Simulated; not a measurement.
Input and output of a zone-centre phonon calculation for LaC2 (Immm, 3 atoms in the cell).

Method: LDA (PW92), default PAW files made with PBE (plane waves).

```xyz
3
Lattice="-2.0051 2.4423 2.7287 2.0051 -2.4423 2.7287 2.0051 2.4423 -2.7287" Properties=species:S:1:pos:R:3 pbc="T T T"
La     0.0000     0.0000     0.0000
C      0.0000     0.6507     2.7287
C      2.0051     1.7916     0.0000
```

Reference input (self-consistent single point, DFT, LDA (PW92), plane waves, default PAW files made with PBE): basis.ecutwfc = 420 eV; kpoints.mp_grid.grid = 11 11 11; hamiltonian.xc = lda; hamiltonian.pseudopotentials = {kind: paw} (the program's default PAW files); scf.occupations.method = gaussian; scf.occupations.width = 0.1 eV. This run's input differs from it in these lines:

```diff
@@ -19,6 +19,5 @@
   occupations: { method: gaussian, width: 0.1 eV }
-output:
-  forces: true
-  eigenvalues: true
-  stress: true
+  convergence: { dr2_threshold: 1.0e-09 eV }
+phonons:
+  method: dfpt
```

The program printed (abridged):

```
SCF iter   1: F=—  HF=-6562.169236 eV  |F-HF|=—  |Δ(HF+E_count)|=         —  Δρ=6.67e-3  dr2=2.32e-2  ethr=1.77e-3  ⟨swp⟩=4.2  Hψ=13960  notcnv=0
all-band conjugate gradients solve this SCF's bands
preconditioner: auto → Kerker (q_TF=auto, 2.296 Å⁻¹)
SCF iter   2: F=—  HF=-6562.162836 eV  |F-HF|=—  |Δ(HF+E_count)|=   6.40e-3  Δρ=3.78e-3  dr2=7.38e-3  ethr=1.22e-4  ⟨swp⟩=2.3  Hψ=7207  notcnv=0  defer=56
   [... lines left out ...]
SCF iter   5: F=—  HF=-6562.160269 eV  |F-HF|=—  |Δ(HF+E_count)|=   5.70e-6  Δρ=4.18e-5  dr2=1.02e-6  ethr=1.31e-7  ⟨swp⟩=1.8  Hψ=3808  notcnv=0  defer=56
SCF iter   6: F=—  HF=-6562.160270 eV  |F-HF|=—  |Δ(HF+E_count)|=   9.72e-7  Δρ=1.09e-5  dr2=9.94e-8  ethr=5.38e-9  ⟨swp⟩=2.1  Hψ=4690  notcnv=0  defer=56
SCF iter   7: F=—  HF=-6562.160270 eV  |F-HF|=—  |Δ(HF+E_count)|=   1.44e-8  Δρ=3.14e-6  dr2=1.08e-8  ethr=5.23e-10  ⟨swp⟩=2.4  Hψ=4196  notcnv=0  defer=56
SCF iter   8: F=-6562.160270 eV  HF=-6562.160270 eV  |F-HF|=2.36e-11  |Δ(HF+E_count)|=   1.02e-9  Δρ=9.08e-7  dr2=5.40e-10  ethr=5.26e-12  ⟨swp⟩=8.0  Hψ=19928  notcnv=0
SCF 1 converged in 8 iterations: F = -6562.160270 eV  dr2 = 5.40e-10
DFPT response loops at Γ: preconditioner auto → Kerker (q_TF=auto, 2.296 Å⁻¹) (partly filled bands, converged f_vac=0.000) …
Free energy (F): -6562.160270 eV
Internal energy: -6562.155591 eV  (E = F + TS)
E sigma→0 (E₀):  -6562.157930 eV
Entropy (-TS):   -0.004679 eV (-1.560 meV/atom)
Fermi energy:    9.745848 eV
--- Phonons (Γ-DFPT): 6 representative perturbations + reference, on 216 of 1331 k-points (Σ response iterations 25) ---
  k mesh reduced under 4 symmetry operations, with k and −k counted as one. Each operation leaves every solved displacement unchanged or reverses it
  ASR residual: 7.720e-4 → 0.000e0 eV/Å²; symmetrization residual: 1.070e-6 eV/Å²
  ASR residual per site (eV/Å²): 7.72e-4 2.65e-4 2.65e-4
  Γ frequencies (cm⁻¹): 0.00 0.00 0.00 256.49 267.81 289.00 357.75 425.17 1602.94
  non-analytic LO–TO correction: not included (Born effective charges unavailable; polar crystals: no LO–TO splitting at Γ)
```

The run converged in 8 iterations. 

Summary of the result:
* **Free energy E − TS (on the zero of these files)**: -6562.1603 eV
* **Fermi level (on the code's own zero)**: 9.75 eV
* **Zone-centre frequencies (cm⁻¹; negative means imaginary)**: 0, 0, 0, 256, 268, 289, 358, 425, 1603

The starting cell comes from a database of computed structures (which also holds hypothetical and non-ambient phases and stackings), without a prior relaxation at this level. Its lattice was rescaled by up to half a per cent. This orthorhombic cell is not the ordinary tetragonal phase of LaC2. Forces of 0.70 eV/Å remain on the carbon atoms, so the frequencies are curvatures at this fixed geometry, not the phonons of a relaxed crystal, and the modes of the C2 pairs can shift noticeably on relaxation.

Cost on one core of a shared machine: roughly 2 min.

Keys are those of the program.
